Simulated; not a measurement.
The reference is a 12-atom supercell of GeO$_{2}$ in the rutile structure (space group P4_2/mnm, No. 136; a = 4.411 Å, c = 2.870 Å) at its relaxed geometry.

Calculations: plane-wave PAW DFT at the r2SCAN level (unnamed code 500 eV), spin-orbit coupling left out.

For the base:

| Item | Result |
|---|---|
| Pressure | 0.0 GPa |
| Mean distance from the defect site to its nearest host atoms | 188 pm |

Now apply this change: one Ge atom is replaced by Zn, atoms relaxed at fixed cell, starting from a slightly rattled geometry.

Problem. What happens to the pressure?

Solution. The pressure goes from zero to 8.2 GPa.

Problem. What does the calculation give for the largest displacement of a host atom from its site in the perfect cell after the change?

Solution. The largest displacement of a host atom from its site in the perfect cell amounts to 0.07 Å.

Problem. What happens to the mean distance from the defect site to its nearest host atoms?

Solution. The mean distance from the defect site to its nearest host atoms grows by 7 pm, from 188 pm to 195 pm.

Other magnetic orders, which the real material may have, were not ruled out. In so small a cell the defect repeats every few ångströms: this is an ordered compound, not a dilute defect. A case with no gap was solved on a k-mesh chosen for an insulator, which is coarse for it. The defect cell is spin-polarised and ends with 2.0 μB.
